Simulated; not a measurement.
**Short convergence ladders for Ga (Cm, 4 atoms in the cell)**

```
CELL_PARAMETERS angstrom
      2.24870    -3.81085     0.00000
      2.24870     3.81085     0.00000
      0.00000     0.00000     4.50735
ATOMIC_POSITIONS crystal
  Ga 0.15490 0.84510 0.93009
  Ga 0.34510 0.65490 0.41900
  Ga 0.65490 0.34510 0.58100
  Ga 0.84510 0.15490 0.08100
```

Base method: PBEsol, default PAW files made with PBE (plane waves).

Base settings: basis.ecutwfc = 420 eV; kpoints.mp_grid.grid = 5 5 3; hamiltonian.xc = pbesol; hamiltonian.pseudopotentials = {kind: paw} (the program's default PAW files); scf.occupations.method = gaussian; scf.occupations.width = 0.1 eV.

The count of work is k-points × plane waves × bands × iterations; it is no time. 

**The cutoff for other potential files**

Level: DFT, PBEsol, plane waves, harder PAW files (source: dft) made with PBE.

In this ladder: hamiltonian.pseudopotentials = {kind: paw, source: dft}.

The second cell is the first with its lattice scaled by 0.98.

The mesh stays at the base's, so the ladder's end is converged at best in this setting alone.

The first pressure column holds the program's estimate of the finite-basis (Pulay) stress, which hides part of the cutoff error; the other is without it.

Only quantities that move along the ladder and can be compared are tabulated.

| basis.ecutwfc | free energy less the last step's (meV/atom) | energy of the compressed cell less the first (meV/atom) | pressure (GPa) | pressure without the Pulay estimate (GPa) | largest difference of a force vector from the last step's (eV/Å) | count of work / last |
|---|---|---|---|---|---|---|
| 460 eV | 41724.92 | 185.13 | -3.19 | -1951.29 | 0.864 | 0.12 |
| 560 eV | 6611.41 | -16.32 | -1.72 | -383.11 | 0.201 | 0.16 |
| 715 eV | 323.15 | 8.39 | -0.85 | -27.30 | 0.007 | 0.21 |
| 865 eV | 10.03 | 8.23 | -0.77 | -2.03 | 0.000 | 0.28 |
| 1020 eV | 0.47 | 8.24 | -0.77 | -0.77 | 0.000 | 0.35 |
| 1225 eV | 0.29 | 8.23 | -0.77 | -0.77 | 0.000 | 0.46 |
| 1530 eV | 0.13 | 8.23 | -0.77 | -0.77 | 0.000 | 0.65 |
| 2040 eV | 0.00 | 8.23 | -0.77 | -0.77 | 0.000 | 1.0 |

Coarsest basis.ecutwfc that holds the energy of the compressed cell less the first within 0.5 meV/atom of the last step, with all finer ones: 715 eV, at 0.21 of the last step's count of work; the step before is off by 25 meV/atom.

Coarsest basis.ecutwfc that holds the pressure without the Pulay estimate within 0.5 GPa of the last step, with all finer ones: 1020 eV, at 0.35 of the last step's count of work; the step before is off by 1.3 GPa.

Coarsest basis.ecutwfc that holds the pressure within 0.5 GPa of the last step, with all finer ones: 715 eV, at 0.21 of the last step's count of work; the step before is off by 0.96 GPa.

The energy difference between the two cells stays within 1 meV/atom of the last step's from 715 eV on, the total only from 1020 eV on: much of the error is common to both cells and cancels.

At the lowest cutoff the pressure without the Pulay estimate lies 1950 GPa under the last step's, the usual sign of Pulay stress in an incomplete plane-wave basis.

**The density cutoff**

The second cell is the first with its lattice scaled by 0.98.

The mesh stays at the base's, so the ladder's end is converged at best in this setting alone.

Only quantities that move along the ladder and can be compared are tabulated.

```tsv
basis.ecutrho_ratio	free energy less the last step's (meV/atom)	energy of the compressed cell less the first (meV/atom)	pressure (GPa)	largest difference of a force vector from the last step's (eV/Å)
2	-15.75	6.08	0.00	0.023
3	-0.24	8.03	-0.78	0.000
4	0.00	8.01	-0.79	0.000
5	0.00	8.01	-0.79	0.000
6	0.00	8.01	-0.79	0.000
8	0.00	8.01	-0.79	0.000
10	0.00	8.01	-0.79	0.000
12	0.00	8.01	-0.79	0.000
16	0.00	8.01	-0.79	0.000
```

Coarsest basis.ecutrho_ratio that holds the pressure within 0.05 GPa of the last step, with all finer ones: 3; the step before is off by 0.80 GPa.

Coarsest basis.ecutrho_ratio that holds the free energy within 0.5 meV/atom of the last step, with all finer ones: 3; the step before is off by 16 meV/atom.

Coarsest basis.ecutrho_ratio that holds the energy of the compressed cell less the first within 0.2 meV/atom of the last step, with all finer ones: 3; the step before is off by 1.9 meV/atom.

**The relaxed cell against the cutoff**

On Ga (Cmce, 4 atoms in the cell): atoms on their sites.

In this ladder: relax = cell and atoms.

The mesh stays at the base's, so the ladder's end is converged at best in this setting alone.

Only quantities that move along the ladder and can be compared are tabulated.

| basis.ecutwfc | relaxed volume (Å³/atom) | relaxation steps |
|---|---|---|
| 250 eV | 19.464 | 71 |
| 295 eV | 19.199 | 18 |
| 355 eV | 19.031 | 7 |
| 420 eV | 19.020 | 5 |
| 505 eV | 19.022 | 5 |
| 630 eV | 19.021 | 5 |
| 840 eV | 19.021 | 5 |

Coarsest basis.ecutwfc that holds the relaxed volume within 0.038 Å³/atom of the last step, with all finer ones: 355 eV; the step before is off by 0.18 Å³/atom.

At the lowest cutoff the cell relaxes to a volume 2.3 % larger than at the highest. The program relaxes on a stress corrected for the finite basis.

On the base run: the starting cell has typed, rounded lattice constants, without a prior relaxation at this level. Its lattice was rescaled by up to half a per cent. One atom was moved a little off its site on purpose.

Left out of this page: 1 run of the series failed or unconverged.

Keys are those of the program.
